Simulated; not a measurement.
# Response to strain in TiO2

The reference is TiO2 in the anatase structure (space group I4_1/amd, No. 141).

```yaml
crystal:
  lattice:
    - [-1.89940, 1.89940, 4.85040]
    - [1.89940, -1.89940, 4.85040]
    - [1.89940, 1.89940, -4.85040]
  atoms:
    - { symbol: Ti, position: [0.50000, 0.50000, 0.00000] }
    - { symbol: Ti, position: [0.25000, 0.75000, 0.50000] }
    - { symbol: O, position: [0.29355, 0.29355, 0.00000] }
    - { symbol: O, position: [0.04355, 0.54355, 0.50000] }
    - { symbol: O, position: [0.45645, 0.95645, 0.50000] }
    - { symbol: O, position: [0.70645, 0.70645, 0.00000] }
```

Cartesian axes are those of the cell as printed.

Strains are applied to the cell and any free atomic positions relax; under biaxial strain the out-of-plane vector relaxes too.

Computed with plane-wave PAW DFT at the PBE level (unnamed code 420 eV), no SOC.

Notes on the quantities. pressure: mean of the normal stresses, compression positive; energy relative to the base: free energy F.

| variant | band gap | pressure | energy relative to the base | smallest direct gap | shortest interatomic distance |
|---|---|---|---|---|---|
| base | 2.13 eV | 0.0 kbar | 0 meV/atom | 2.43 eV | 1.946 Å |
| biaxial strain −4.24 %, plane normal [001], relaxed out of plane | 2.52 eV | 71.5 kbar | +34 meV/atom | 2.81 eV | 1.896 Å |
| biaxial strain −3.66 %, plane normal [001], relaxed out of plane | 2.48 eV | 61.6 kbar | +25 meV/atom | 2.75 eV | 1.902 Å |
| biaxial strain +0.75 %, plane normal [001], relaxed out of plane | 2.06 eV | -13.1 kbar | +1.1 meV/atom | 2.39 eV | 1.956 Å |
| isotropic strain −5.69 % | 2.30 eV | 487.6 kbar | +0.244 eV/atom | 2.77 eV | 1.824 Å |
| isotropic strain +0.20 % | 2.12 eV | -11.1 kbar | +0.2 meV/atom | 2.42 eV | 1.950 Å |
| uniaxial strain ε_zz = +5.33 % | 2.22 eV | -78.1 kbar | +19 meV/atom | 2.41 eV | 1.964 Å |
| tensor shear ε_xz = +3.65 % | 2.14 eV | -3.5 kbar | +9.4 meV/atom | 2.45 eV | 1.946 Å |
| tensor shear ε_xy = −3.20 % | 2.08 eV | 0.8 kbar | +8.9 meV/atom | 2.30 eV | 1.947 Å |

No phonon test of stability was made. The final runs are not spin-polarised.
